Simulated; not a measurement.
Cell and atoms of molten Nb$_{40}$O$_{100}$: The frame is taken from the liquid, at a set temperature of 2300 K (mean kinetic temperature of the stretch 2250 K), run with the CHGNet potential and a short-range wall. O atoms were pushed apart under 1.9 Å during the dynamics, to hinder bonds among them. The volume is set by the preparation, not predicted. It is a model cell: composition and starting density were chosen by hand, and all elements were melted together. The stretch lasted under a few ps.

```
Nb2O5
1.0
   12.71337     0.00000     0.00000
    0.00000    12.71337     0.00000
    0.00000     0.00000    12.71337
Nb O
40 100
Direct
  0.83130   0.74956   0.76419
  0.69839   0.09785   0.08784
  0.47630   0.82692   0.99448
  0.15712   0.19817   0.70675
  0.30322   0.96697   0.95679
  0.07851   0.96902   0.77512
  0.62077   0.93165   0.75897
  0.66293   0.16517   0.74081
  0.17119   0.13769   0.19448
  0.44471   0.09541   0.13859
  0.28701   0.29839   0.01025
  0.94867   0.62848   0.97044
  0.96621   0.14430   0.99171
  0.02618   0.37296   0.56949
  0.80645   0.66702   0.23027
  0.34994   0.60977   0.04241
  0.43840   0.73644   0.60390
  0.43241   0.54312   0.77704
  0.07151   0.72997   0.65175
  0.33892   0.39791   0.53363
  0.09905   0.04305   0.42656
  0.66221   0.54282   0.82350
  0.69681   0.65547   0.50857
  0.78504   0.88469   0.45055
  0.51597   0.32895   0.22288
  0.98011   0.31994   0.26843
  0.42178   0.28282   0.79526
  0.51172   0.18470   0.52997
  0.07695   0.81433   0.35606
  0.34178   0.79553   0.29432
  0.43476   0.54849   0.38794
  0.75246   0.38841   0.06921
  0.70308   0.16124   0.32676
  0.14912   0.49493   0.81147
  0.10818   0.58955   0.18760
  0.29791   0.97478   0.50722
  0.87625   0.13187   0.58952
  0.74125   0.39887   0.62864
  0.14337   0.59570   0.43313
  0.64108   0.87387   0.19865
  0.36014   0.64356   0.28980
  0.12603   0.98895   0.27751
  0.01432   0.53174   0.88644
  0.81197   0.11370   0.72554
  0.19223   0.67298   0.55273
  0.66705   0.07637   0.87159
  0.08190   0.73350   0.23964
  0.53324   0.25303   0.65535
  0.36099   0.02842   0.83810
  0.35995   0.69490   0.70946
  0.01181   0.33310   0.40603
  0.75125   0.25630   0.00199
  0.01108   0.21482   0.66017
  0.33983   0.81711   0.95571
  0.83708   0.18917   0.34697
  0.63376   0.95840   0.08273
  0.76279   0.53939   0.17532
  0.92973   0.42559   0.65973
  0.77273   0.70366   0.38261
  0.11302   0.81042   0.77255
  0.80901   0.00802   0.51782
  0.12204   0.40581   0.70514
  0.54881   0.13194   0.05459
  0.39253   0.25397   0.92963
  0.26195   0.81457   0.18834
  0.34590   0.87678   0.60057
  0.43685   0.96359   0.03948
  0.18352   0.31578   0.55234
  0.69767   0.65569   0.74125
  0.21173   0.10794   0.50877
  0.10699   0.20015   0.83035
  0.50864   0.16309   0.79953
  0.08266   0.06648   0.07234
  0.17221   0.36112   0.94878
  0.59862   0.61516   0.38522
  0.78092   0.55560   0.56468
  0.48761   0.42295   0.86010
  0.48754   0.46509   0.50257
  0.19206   0.03856   0.69559
  0.97244   0.28182   0.01006
  0.61360   0.40652   0.14586
  0.44290   0.45577   0.27812
  0.03732   0.45892   0.21929
  0.40306   0.69503   0.44443
  0.54601   0.61730   0.86023
  0.40810   0.29301   0.45074
  0.97127   0.88872   0.67556
  0.66228   0.89741   0.35635
  0.64166   0.47799   0.68788
  0.34356   0.43110   0.06515
  0.02226   0.64437   0.39223
  0.66364   0.44434   0.93869
  0.54692   0.05511   0.24631
  0.74124   0.02808   0.21606
  0.32163   0.22042   0.70772
  0.56796   0.68460   0.58755
  0.17412   0.28050   0.18537
  0.97837   0.03848   0.86318
  0.29022   0.51393   0.45169
  0.43019   0.43551   0.65811
  0.80445   0.60290   0.87350
  0.85768   0.50846   0.01283
  0.99192   0.19440   0.23452
  0.58620   0.27117   0.34188
  0.40381   0.24923   0.18428
  0.73380   0.29649   0.72503
  0.20896   0.75693   0.38899
  0.33566   0.60244   0.88163
  0.94302   0.76932   0.86339
  0.92250   0.83336   0.39781
  0.12761   0.61852   0.74081
  0.15794   0.90387   0.50206
  0.75772   0.88265   0.75567
  0.64306   0.13700   0.46533
  0.30839   0.11120   0.24049
  0.41463   0.09433   0.52689
  0.54231   0.85998   0.66913
  0.23440   0.61666   0.12776
  0.10334   0.48214   0.52162
  0.86979   0.26691   0.53872
  0.73756   0.77408   0.16853
  0.28948   0.45813   0.79853
  0.84045   0.09549   0.06461
  0.59953   0.85891   0.89890
  0.06691   0.68545   0.04622
  0.92681   0.64383   0.17581
  0.18659   0.54808   0.29512
  0.93517   0.68935   0.64793
  0.30091   0.12019   0.04922
  0.00365   0.08707   0.54061
  0.47265   0.67122   0.02000
  0.15694   0.17098   0.34732
  0.66537   0.34762   0.53072
  0.76222   0.78057   0.56110
  0.49302   0.83724   0.24875
  0.65689   0.22117   0.18350
  0.84006   0.36298   0.21124
  0.32754   0.93415   0.37826
  0.17606   0.91413   0.89282
  0.59757   0.06097   0.66244
```

Calculation: PBE, scalar-relativistic without spin-orbit coupling (plane waves to 420 eV, PAW). Sampling: the zone centre alone; Fermi-Dirac width 0.1 eV; no spin polarisation.

Q: What static pressure (without the ions' kinetic part) does the frame have on this sampling and cutoff?

A: 3.6 kbar

Q: Which atoms bear the largest forces, and how large is the r.m.s. force component?

A: Nb5 (8.39 eV/Å along [-0.40, 0.63, -0.67]), Nb15 (8.35 eV/Å along [-0.25, -0.87, 0.43]), Nb11 (7.75 eV/Å along [-0.56, 0.44, 0.70]), Nb40 (7.61 eV/Å along [-0.45, 0.58, 0.68]), Nb16 (7.44 eV/Å along [-0.31, -0.84, -0.45]), Nb35 (7.25 eV/Å along [-0.98, -0.15, -0.15]), Nb17 (6.84 eV/Å along [-0.28, 0.72, -0.64]), Nb38 (6.73 eV/Å along [0.69, 0.19, -0.70]). The r.m.s. component is 2.04 eV/Å.
